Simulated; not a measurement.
## A computed series for OsSb2: response to strain

Start from OsSb2 (space group Pnnm, No. 58; a = 5.9546 Å, b = 6.6881 Å, c = 3.2045 Å). Axes: x, y, z lie along a, b, c of the conventional cell.

Strains are applied to the cell and any free atomic positions relax; under biaxial strain the out-of-plane vector relaxes too.

Calculations: PBEsol, scalar-relativistic without spin-orbit coupling.

Notes on the quantities. pressure: mean of the normal stresses, compression positive.

| variant | pressure | band gap | shortest interatomic distance | smallest direct gap |
|---|---|---|---|---|
| base | 0.00 GPa | 0.33 eV | 2.624 Å | 0.80 eV |
| biaxial strain +1.00 %, plane normal [001], relaxed out of plane | -2.37 GPa | 0.34 eV | 2.648 Å | 0.80 eV |
| uniaxial strain ε_yy = +0.89 % | -1.40 GPa | 0.36 eV | 2.639 Å | 0.80 eV |
| uniaxial strain ε_zz = +2.34 % | -2.55 GPa | 0.29 eV | 2.632 Å | 0.73 eV |

Spin-orbit coupling, missing from the scalar runs, can matter with Os and Sb. Whether these cells are dynamically stable was not tested. The zero or small gap of OsSb2 under uniaxial strain ε_zz = +2.34 % can change with the level of theory.
